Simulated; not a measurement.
Start of a relaxation of a one-dimensional Pt body, 11 atoms a period:

```xyz
11
Lattice="14.0000 0.0000 0.0000 0.0000 14.0000 0.0000 0.0000 0.0000 9.4009" Properties=species:S:1:pos:R:3 pbc="T T T"
Pt     8.3758     7.0000     0.0000
Pt     6.0520     8.0613     0.8546
Pt     6.7717     5.6100     1.7092
Pt     8.1529     7.7592     2.5639
Pt     5.6242     7.3956     3.4185
Pt     7.5549     5.7226     4.2731
Pt     7.5549     8.2774     5.1277
Pt     5.6242     6.6044     5.9824
Pt     8.1529     6.2408     6.8370
Pt     6.7717     8.3900     7.6916
Pt     6.0520     5.9387     8.5463
```

Calculation: PBE (plane waves to 420 eV, PAW). Mesh 1×1×8. No spin polarisation, so a magnetic state wasn't tested. Isolated but for its images at least 9 Å away. A hypothetical model. Values not marked SOC lack spin–orbit coupling. On relaxing, bonds broke or formed, so the name tells the start alone. Fermi–Dirac width 0.05 eV. Atoms and the period are free.

A first relaxation stops at a period of 9.07 Å, with forces of about 0.01 eV/Å, but a far lower structure was reached in later steps. What is it, and how much energy is released in all?

The body collapses to a shorter, thicker one, and the free energy falls by 6.018 eV a period in all.

```xyz
11
Lattice="14.0000 0.0000 0.0000 0.0000 14.0000 0.0000 0.0000 0.0000 5.2709" Properties=species:S:1:pos:R:3 pbc="T T T"
Pt     9.9088     7.0000     0.0000
Pt     5.8812     9.2221     0.0001
Pt     5.3541     6.9999     1.3150
Pt     8.0874     8.3068     1.3467
Pt     5.9796     9.2153     2.6355
Pt     8.0868     5.6939     1.3455
Pt     8.0868     8.3061     3.9254
Pt     5.9796     4.7847     2.6354
Pt     8.0874     5.6932     3.9242
Pt     5.3541     7.0001     3.9559
Pt     5.8812     4.7779     5.2708
```
